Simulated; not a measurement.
## PBE against r2SCAN: W, uniaxial strain ε_zz = +5.38 %

The reference is W in the bcc (W type) structure (space group Im-3m, No. 229; a = 3.1838 Å; relaxed with 0.1 eV smearing). Axes: x, y, z lie along the cube axes.

(Cell as relaxed with PBE.)

Levels (PAW): PBE (420 eV, scalar-relativistic without spin-orbit coupling); r2SCAN (500 eV, without spin-orbit coupling).

Each level relaxes its own structure.

```csv
base,PBE,r2SCAN
volume per atom,16.14 Å³,15.91 Å³
lattice parameter a,3.184 Å,3.169 Å
band gap,zero,zero
```

One thing is altered: uniaxial strain ε_zz = +5.38 %, all other strain components held at zero, atoms relaxed at fixed cell.

| quantity | PBE | r2SCAN |
|---|---|---|
| energy relative to the base (free energy F) | +66 meV/atom | +70 meV/atom |
| stress (xx, yy, zz, yz, xz, xy; compression positive) | (-9.4, -9.4, -22.7, 0.0, 0.0, 0.0) GPa | (-9.7, -9.7, -24.6, 0.0, 0.0, 0.0) GPa |
| shortest interatomic distance | 2.808 Å | 2.794 Å |
| band gap | zero | zero |

PBE's energy relative to the base lies 4.3 meV/atom below r2SCAN's; PBE's shortest interatomic distance lies 0.0132 Å above r2SCAN's (0.5 %); the two agree on the band gap. Neither level is exact; r2SCAN is the comparison here, not a measurement.

Stability against distortions was not tested. All final runs are without spin polarisation.
